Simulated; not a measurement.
# BeS under a change: pressure 0.7 GPa

Start from BeS in the zinc blende structure (space group F-43m, No. 216; a = 4.8760 Å).

It is then changed as follows: cell and atoms relaxed at a pressure of 0.7 GPa.

Calculations: plane-wave PAW DFT at the PBE level (unnamed code 420 eV), no spin-orbit coupling. Settings: 12×12×12 k-points, 0.05 eV Fermi–Dirac smearing.

```tsv
quantity	base	changed	shift
density	2.35 g/cm³	2.37 g/cm³	+0.02 g/cm³
lattice parameter a	4.876 Å	4.864 Å	-0.012 Å
shortest interatomic distance	2.111 Å	2.106 Å	-0.005 Å
enthalpy H = E + PV relative to the base's energy	–	+0.06 eV/atom	–
band gap	3.15 eV	3.13 eV	-0.02 eV
gap character	indirect, Γ → X	indirect, Γ → X	–
smallest direct gap	5.61 eV	5.63 eV	+0.013 eV
width of the top valence band	3.27 eV	3.30 eV	+0.03 eV
electron mass	0.29 mₑ across k (at X)	0.29 mₑ across k (at X)	–
hole mass (degenerate bands, along [100])	0.34, 0.57, 0.57 mₑ (at Γ)	0.34, 0.57, 0.57 mₑ (at Γ)	–
```

Final structure:

```xyz
2
Lattice="0.0000 2.4320 2.4320 2.4320 0.0000 2.4320 2.4320 2.4320 0.0000" Properties=species:S:1:pos:R:3 pbc="T T T"
S      3.6480     3.6480     3.6480
Be     0.0000     0.0000     0.0000
```

Load acts through the strain it causes; cell and atoms are relaxed under it. Effective masses come from finite differences of ±0.01 Å⁻¹. Across k means perpendicular to the line from Γ to the band edge. Stability against distortions was not tested.
